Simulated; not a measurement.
# LiCl: response to strain

Base system: LiCl in the rock salt structure (space group Fm-3m, No. 225; a = 5.150 Å). Axes: x, y, z lie along the cube axes.

Strains are applied to the cell and any free atomic positions relax; under biaxial strain the out-of-plane vector relaxes too; under stress the whole cell relaxes.

Calculations: PBE/PAW, no SOC.

Notes on the quantities. energy relative to the base: free energy F.

| case | band gap | electron mass | energy relative to the base |
|---|---|---|---|
| base | 6.26 eV | 0.47 mₑ (at Γ) | 0 meV/atom |
| biaxial strain −4.57 %, plane normal [110], relaxed out of plane | 6.27 eV | – | +17 meV/atom |
| isotropic strain +5.86 % | 5.41 eV | 0.46 mₑ (at Γ) | +43 meV/atom |
| uniaxial strain ε_xx = −4.98 % | 6.51 eV | 0.49 mₑ along x, 0.46 mₑ across (at Γ) | +8.5 meV/atom |
| uniaxial strain ε_xx = −0.80 % | 6.30 eV | 0.47 mₑ (at Γ) | +0.2 meV/atom |
| uniaxial strain ε_xx = +3.76 % | (withheld) | – | (withheld) |
| uniaxial strain ε_xx = +4.90 % | 5.93 eV | 0.45 mₑ along x, 0.47 mₑ across (at Γ) | +5.4 meV/atom |
| uniaxial strain ε_zz = −2.49 % | 6.38 eV | 0.47 mₑ (at Γ) | +1.9 meV/atom |
| uniaxial stress, 2 GPa tension along x | 5.92 eV | 0.42 mₑ along x, 0.49 mₑ across (at Γ) | +12 meV/atom |
| uniaxial stress, 8 GPa compression along z | 6.23 eV | 0.53 mₑ along z, 0.44 mₑ across (at Γ) | +40 meV/atom |

Some entries are withheld; estimate them.


- uniaxial strain ε_xx = +3.76 %, band gap: 6.00 eV
- uniaxial strain ε_xx = +3.76 %, energy relative to the base: +3.3 meV/atom

Effective masses come from finite differences of ±0.01 Å⁻¹. Beyond what the load breaks, stability against distortions was not tested.
